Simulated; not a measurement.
A structure of hcp Y (0 0 1) on tetragonal HfO2 (1 0 1) (film strained to the substrate, started from cuts of the bulks and a machine-learned relaxation; slabs Hf8O20 and Y8, which can lie off the formulas) off equilibrium:

```xyz
36
Lattice="6.3798 0.0000 -0.0385 0.0000 3.6044 -0.0305 -0.7030 -1.1254 24.0742" Properties=species:S:1:pos:R:3 pbc="T T T"
Hf     2.2976     1.4504     2.5726
Hf     5.5207    -0.3510     2.5106
O      1.3343    -0.3355     2.3747
O      5.6559    -0.1481     0.4331
O      1.9451     1.3735     0.3238
O      4.0455     1.9141     1.6473
Hf     0.3416     1.5712     5.5792
Hf     3.5043    -0.1866     5.5484
O      5.7045    -0.2296     5.3257
O      3.7487     0.0577     3.5496
O     -0.2556     1.5087     3.3886
O      2.1486     1.7576     4.6396
Hf     4.6543     1.6676     8.5345
Hf     1.4133    -0.1157     8.5362
O      3.5699    -0.1396     8.4252
O      1.6512    -0.0634     6.5071
O      4.0670     1.6264     6.4458
O      0.1298     1.6907     7.6660
Hf     2.5529     1.6990    11.6164
Hf     5.7214    -0.0975    11.4969
O      1.5422    -0.1013    11.5856
O      5.9161    -0.1058     9.4658
O      1.8509     1.6854     9.5647
O      4.3472     1.6972    10.6264
O      5.8249    -0.0575    15.0138
O      4.0131    -0.0856    12.6143
O     -0.2189     1.7121    12.4770
O      2.3589     1.7235    13.7304
Y      4.6406     1.7369    14.2285
Y      1.6324    -0.0695    14.9281
Y      2.3181     1.7950    17.8842
Y      5.5121     0.0229    17.3504
Y      4.7936     1.9754    20.2770
Y      1.6074     0.0741    20.7212
Y      2.6168     2.0240    23.8514
Y      5.7196     0.4469    23.2400
```

Calculation: PBE (plane waves to 420 eV, PAW). Scalar-relativistic, without spin–orbit coupling; the runs are not spin-polarised. Its k-point mesh 5×9×1, Fermi–Dirac width 0.05 eV.

Q: What forces act on the atoms (eV/Å, in the order given), and what is the pressure?

A: 
| atom | Fx | Fy | Fz |
|---|---|---|---|
| Hf1 | -0.255 | 0.105 | -0.096 |
| Hf2 | 0.350 | 0.061 | -0.343 |
| O3 | 0.124 | 0.082 | -0.002 |
| O4 | -0.126 | -0.156 | -0.452 |
| O5 | 0.310 | -0.026 | -0.416 |
| O6 | 0.001 | -0.105 | -0.428 |
| Hf7 | -0.047 | 0.022 | -0.555 |
| Hf8 | -0.032 | 0.061 | -0.639 |
| O9 | -0.007 | 0.024 | 0.211 |
| O10 | -0.252 | -0.045 | 0.399 |
| O11 | 0.088 | -0.001 | 0.156 |
| O12 | -0.021 | -0.078 | 0.516 |
| Hf13 | 0.022 | 0.000 | 0.836 |
| Hf14 | -0.106 | 0.009 | 0.617 |
| O15 | 0.007 | -0.007 | -0.311 |
| O16 | -0.107 | -0.047 | 0.165 |
| O17 | 0.058 | 0.004 | 0.015 |
| O18 | -0.022 | -0.006 | -0.129 |
| Hf19 | -0.060 | 0.019 | 0.632 |
| Hf20 | -0.102 | 0.007 | 0.168 |
| O21 | -0.043 | -0.003 | -0.334 |
| O22 | 0.078 | -0.006 | -0.525 |
| O23 | 0.032 | 0.005 | -0.558 |
| O24 | 0.053 | -0.007 | -0.490 |
| O25 | 0.050 | 0.027 | 0.087 |
| O26 | 0.029 | 0.003 | 0.537 |
| O27 | 0.041 | 0.012 | 0.174 |
| O28 | 0.054 | -0.003 | 0.818 |
| Y29 | 0.204 | 0.012 | -0.132 |
| Y30 | -0.399 | 0.018 | -1.056 |
| Y31 | 0.403 | 0.035 | 0.154 |
| Y32 | -0.006 | 0.012 | -0.412 |
| Y33 | -0.184 | -0.020 | 0.093 |
| Y34 | 0.051 | -0.021 | -0.257 |
| Y35 | -0.368 | 0.204 | 0.493 |
| Y36 | 0.181 | -0.192 | 1.066 |

Pressure: -0.33 GPa.
